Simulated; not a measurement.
Band structure of CaC₂ (I4/mmm, 3 atoms in the cell).

```
CELL_PARAMETERS angstrom
     -1.93430     1.93430     3.20211
      1.93430    -1.93430     3.20211
      1.93430     1.93430    -3.20211
ATOMIC_POSITIONS crystal
  Ca 0.00000 0.00000 0.00000
  C  0.59789 0.59789 0.00000
  C  0.40211 0.40211 0.00000
```

Level of theory: LDA (PW92), default PAW files made with PBE (plane waves).

Settings: basis.ecutwfc = 420 eV; kpoints.mp_grid.grid = 12 12 12; hamiltonian.xc = lda; hamiltonian.pseudopotentials = {kind: paw} (the program's default PAW files); scf.occupations.method = fixed; kpoints.band_path.npoints = 8.

The starting cell comes from a database of computed structures (which also holds hypothetical and non-ambient phases and stackings), without a prior relaxation at this level.

### Question
Predict the gap along the standard path and the places of the band edges.

### Answer
The gap along the path is 1.18 eV, from a point between Γ and Z to X (the valence band at Z itself is level with this top to the digits shown); the smallest direct gap on it is 2.24 eV.

Levels in eV from the top of the valence band on the path, bands 6 to 12:
```csv
point,6,7,8,9,10,11,12
Γ,-2.72,-2.07,-0.97,-0.97,3.13,3.13,4.22
X,-2.90,-2.72,-1.58,-1.06,1.18,5.71,6.41
Y,-3.56,-2.50,-2.15,-0.63,2.81,5.96,6.02
S,-3.98,-2.74,-1.80,-0.41,4.82,5.44,6.08
Z,-4.41,-1.59,-1.59,0.00,3.10,5.76,6.22
S1,-3.98,-2.74,-1.80,-0.41,4.82,5.44,6.08
N,-4.20,-2.32,-1.82,-0.83,4.82,5.88,5.99
P,-3.36,-2.32,-2.32,-0.39,3.21,3.21,6.68
Y1,-3.56,-2.50,-2.15,-0.63,2.81,5.96,6.02
```

Keys are those of the program.
